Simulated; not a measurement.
```
CELL_PARAMETERS angstrom
      5.46997     0.00031     0.01891
      8.20519    13.67306    -0.23990
     -0.10678     0.06391    27.20766
ATOMIC_POSITIONS crystal
  Si 0.06611 0.97856 0.05318
  Si 0.34273 0.14166 0.05553
  Si 0.31638 0.38788 0.00359
  Si 0.64116 0.65767 0.99894
  Si 0.10830 0.73529 0.00467
  Si 0.21414 0.05776 0.99773
  Si 0.52126 0.20594 0.99950
  Si 0.19511 0.56442 0.99950
  Si 0.56825 0.82439 0.00111
  Si 0.88906 0.91355 0.99800
  Si 0.62677 0.94190 0.14275
  Si 0.81669 0.16278 0.14730
  Si 0.03341 0.35198 0.14019
  Si 0.21908 0.55156 0.13153
  Si 0.42577 0.74287 0.13352
  Si 0.70752 0.05716 0.10835
  Si 0.90172 0.25938 0.09236
  Si 0.10693 0.44808 0.08341
  Si 0.36308 0.63633 0.07596
  Si 0.49331 0.85432 0.08690
  Si 0.11701 0.95334 0.23900
  Si 0.31878 0.15438 0.24217
  Si 0.51174 0.36157 0.24189
  Si 0.71481 0.55482 0.23712
  Si 0.92595 0.74975 0.23883
  Si 0.22532 0.05213 0.19167
  Si 0.40871 0.25985 0.19516
  Si 0.61030 0.45589 0.18628
  Si 0.82544 0.65074 0.18566
  Si 0.03965 0.84399 0.18883
  Si 0.62084 0.95904 0.33969
  Si 0.80054 0.16038 0.34263
  Si 0.01124 0.35639 0.34140
  Si 0.20573 0.55853 0.34089
  Si 0.42078 0.75807 0.33707
  Si 0.72178 0.05647 0.29048
  Si 0.90892 0.25684 0.29131
  Si 0.10159 0.45924 0.29076
  Si 0.32181 0.65306 0.28959
  Si 0.52169 0.85720 0.28816
  Si 0.17634 0.95033 0.43603
  Si 0.30706 0.15615 0.44640
  Si 0.48512 0.36433 0.44507
  Si 0.67396 0.56831 0.43304
  Si 0.92887 0.76414 0.44168
  Si 0.21550 0.06308 0.38892
  Si 0.39519 0.26033 0.39529
  Si 0.60128 0.45524 0.39031
  Si 0.80644 0.66686 0.39032
  Si 0.02860 0.85823 0.38834
  Si 0.84923 0.93629 0.54445
  Si 0.67800 0.13717 0.54930
  Si 0.89185 0.40995 0.54110
  Si 0.06644 0.60038 0.53629
  Si 0.51275 0.73926 0.53515
  Si 0.75285 0.04406 0.47817
  Si 0.13964 0.21168 0.53355
  Si 0.05057 0.48060 0.48467
  Si 0.32185 0.65836 0.49132
  Si 0.54878 0.86177 0.49534
  Mo 0.62072 0.40792 0.61303
  Mo 0.03332 0.49651 0.60808
  Mo 0.80966 0.69947 0.61244
  Mo 0.41303 0.60408 0.60549
  Mo 0.60304 0.89504 0.60897
  Mo 0.19673 0.80369 0.61109
  Mo 0.01736 0.00105 0.61497
  Mo 0.85944 0.20649 0.60991
  Mo 0.42597 0.09260 0.61136
  Mo 0.25716 0.29547 0.60692
  Mo 0.02736 0.25513 0.69001
  Mo 0.42459 0.35295 0.68965
  Mo 0.22113 0.55532 0.68779
  Mo 0.83216 0.45407 0.68877
  Mo 0.01567 0.75293 0.68957
  Mo 0.61685 0.65209 0.68879
  Mo 0.41042 0.85154 0.69044
  Mo 0.21329 0.05386 0.69147
  Mo 0.80301 0.95261 0.69133
  Mo 0.61795 0.15513 0.68997
  Mo 0.41166 0.10650 0.77060
  Mo 0.81401 0.20697 0.77050
  Mo 0.61154 0.40711 0.76925
  Mo 0.21340 0.30734 0.76961
  Mo 0.41522 0.60571 0.76922
  Mo 0.01684 0.50576 0.76990
  Mo 0.81673 0.70490 0.76917
  Mo 0.61180 0.90527 0.77019
  Mo 0.21468 0.80544 0.76944
  Mo 0.01063 0.00689 0.77006
  Mo 0.81498 0.95770 0.85054
  Mo 0.20695 0.05875 0.85044
  Mo 0.00189 0.26122 0.84964
  Mo 0.60096 0.16039 0.84991
  Mo 0.80540 0.45911 0.84964
  Mo 0.40949 0.35834 0.85097
  Mo 0.21028 0.55787 0.84887
  Mo 0.01354 0.76082 0.84992
  Mo 0.61412 0.65934 0.84930
  Mo 0.41590 0.85728 0.84949
  Mo 0.24004 0.80739 0.93074
  Mo 0.58350 0.92051 0.92995
  Mo 0.39743 0.11760 0.92915
  Mo 0.98741 0.00960 0.92913
  Mo 0.18289 0.31636 0.93057
  Mo 0.81134 0.20364 0.92902
  Mo 0.58469 0.41417 0.93243
  Mo 0.42017 0.60961 0.92877
  Mo 0.99150 0.51136 0.92982
  Mo 0.84679 0.70913 0.92788
  Al 0.56225 0.32686 0.53309
  Al 0.24318 0.03057 0.53618
  Al 0.89674 0.28690 0.00439
  Al 0.73952 0.48327 0.01509
```

The first 60 atoms are the substrate (Si), the rest the film (Mo).

These are PBE (plane waves to 420 eV, PAW) values and carry that method's errors. Scalar-relativistic, without spin–orbit coupling; the runs are not spin-polarised; PBE gaps are too small against experiment. Its k-point mesh 6×2×1, Fermi–Dirac width 0.05 eV.

Task: Describe the bonding at the interfaces and give the barriers.

Result: A periodic stack without vacuum, bcc Mo (1 1 0) on silicon (0 0 1), 2 Al added to 5 surface sites at each interface (film strained to the substrate, started from cuts of the bulks and a machine-learned relaxation; slabs Si60 and Mo50Al4, which can lie off the formulas): substrate slab Si60, film Mo50Al4, surface cells [[0, -1], [5, 1]] and [[3, 1], [8, 6]], film strained by +1.2 and +4.6 %, outermost planes Si/Si and Mo/Mo as cut, which need not be the usual terminations and can put a slab off its formula.
- interface area: 74.8 Å²
- period: 27.20 Å
- heights between the nearest atoms of the two slabs at the two interfaces: -0.44 and -0.47 Å
- Mo–Si contacts across the interfaces within 1.22 times the sum of covalent radii: 49, mean 2.68 Å
- Al–Si contacts across the interfaces within 1.22 times the sum of covalent radii: 15, mean 2.65 Å
- hole barrier (PBE): 0.36 eV
- electron barrier (PBE): 0.25 eV
